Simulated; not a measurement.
Surface: beta-cristobalite SiO2(100) with geminal silanols, 2x2 cell, lowest Si atoms H-capped and held; cell 10.3 x 10.3 Å; in-plane lattice constant set by hand; about 5 Å thick over the host's atoms, 20 atoms held. Level of theory: PBE-D3(BJ) (plane waves to 420 eV, PAW). Sampling: 1x1x1 k points. The slab states were run without spin polarisation. Results hold for this slab, coverage and mesh. No zero-point or entropy terms are included. Each state was relaxed from one prepared geometry.

End state of this step: the surface fragment of BCl3 exchanges a second ligand with a neighbouring O-H group. Atoms near the product:

```csv
atom,x (Å),y (Å),z (Å)
Si(0),0.048,10.724,5.730
Si(1),0.278,5.479,5.726
O(12),-0.324,9.418,4.812
O(15),0.510,6.841,4.873
O(36),1.334,10.344,6.701
H(37),1.158,9.645,7.353
O(38),-1.226,11.302,6.533
H(39),-2.115,10.873,6.526
O(40),1.763,5.162,6.368
H(41),-1.091,7.202,7.702
O(42),-0.858,5.742,6.893
H(43),-1.784,5.481,6.687
O(46),-3.737,10.343,6.629
H(47),-3.772,9.604,7.258
O(48),-3.686,5.161,6.615
B(a0),2.707,5.941,6.965
Cl(a1),-1.371,8.374,8.277
Cl(a3),2.202,7.178,8.161
```

### Question
What energy does it take to move HCl into the gas, one a cell, with the surface relaxed behind it, and what are its closest contacts before it leaves?

### Answer
0.45 eV. Its closest contacts to the rest of the cell: H(41)...O(42) 1.69 Å, H(41)...H(43) 2.12 Å, Cl(a1)...H(47) 2.88 Å.

The cristobalite slab is an idealised model of a hydroxylated silica surface, not a relaxed bulk phase.
